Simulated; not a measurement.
## Lattice constant a of rock-salt oxides and chalcogenides of divalent metals: r2SCAN against PBEsol

unnamed code (plane waves, PAW); cells keep the symmetry of their structure type. The program is a plane-wave DFT code; potentials: the later of its two PAW sets. Static lattice, each level relaxed to under 0.1 GPa.

Here x stands for PBEsol a and y for r2SCAN less PBEsol.

| solid | PBEsol a (Å) | r2SCAN less PBEsol (Å) |
|---|---|---|
| MgO | 4.214 | -0.010 |
| CaO | 4.767 | 0.028 |
| SrO | 5.122 | 0.037 |
| MgS | 5.182 | 0.021 |
| MgSe | 5.449 | 0.023 |
| PbSe | 6.102 | 0.075 |
| BaS | 6.332 | ? |
| TePb | 6.443 | 0.092 |

Taking a straight line for y over the 7 complete rows: With u = x - 5.3, the rows have u = -1.0860, -0.5330, -0.1780, -0.1180, 0.1490, 0.8020, 1.1430. Means: u 0.025571, y 0.0380. About the means, the sum of products is 0.14880 and the sum of squares of u is 3.4764; the slope is their ratio. Least squares gives y = 0.0369 + 0.04280·u. Residuals (row less fit): -0.0004, 0.0139, 0.0077, -0.0108, -0.0203, 0.0038, 0.0062; standard error 0.0129 (degrees of freedom: 5). The slope is 0.0428 with a standard error of 0.0069.

### Question
Predict the withheld y at x = 6.332 from the fit, and compare with the calculation.

### Answer
u = 1.0320, so y = 0.0369 + 0.04280 × 1.0320 = 0.0811 Å. The calculation gives 0.093 Å, 0.0119 Å above the prediction (11.6 % of the range of y in the table). The row lies between fitted rows. From the scatter of the fitted rows alone, a prediction at this place has a standard error of 0.0155 Å, so the miss is 0.8 times that.

The rows are a random draw from the solids of this series computed here; series whose standard error about the line passes 12 to 30 % of the range of y, or with no trend, aren't shown in this form.
